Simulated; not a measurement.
Adsorption energy and surface dipole of F on monolayer 1H MoS2, one in a 3x3 cell, started at the site 'bridge S-S (span 3.2 Å)', worked from the runs' numbers; total energies count from the potentials' own zero.

Host crystal: monolayer 1H MoS2, with a band gap (PBE, scalar-relativistic without spin-orbit coupling).

Computed with PBE (plane waves to 420 eV, PAW).

Set-up: 28 atoms; mesh 2x2x1; 0.01 eV smearing; dipole correction on; 1 atoms held, the rest relaxed; no symmetry held; spin-polarised, ending with about 1.0 μB a cell; orders that need a larger cell were not tried, no spin-orbit, no U, no dispersion correction. At the end it is bonded to S. In PBE it is, or lies within 0.03 eV of, the lowest of the starts that converged.

```json
[
 {"quantity": "slab with the adsorbate", "value": "-61671.395 eV"},
 {"quantity": "clean slab, same cell and mesh", "value": "-60865.332 eV"},
 {"quantity": "reference, ½ F2(g)", "value": "-805.593 eV"},
 {"quantity": "area of the cell", "value": "79.05 Å²"},
 {"quantity": "change of the step from the bottom to the top vacuum level", "value": "0.541 eV"}
]
```

Q: What is the adsorption energy against this reference?

A: E(slab + adsorbate) − E(slab) − E(reference) = -0.47 eV, so in this state the adsorbate is more stable than in the reference, at a coverage of 1.27 a nm².

Q: What dipole does adsorption add to the slab along the outward normal (Helmholtz relation, ε₀ = 0.005526 e/(V·Å))?

A: p = −ε₀·A·ΔV = -0.237 e·Å = -1.14 D; its negative end points to the vacuum, which raises the vacuum level.
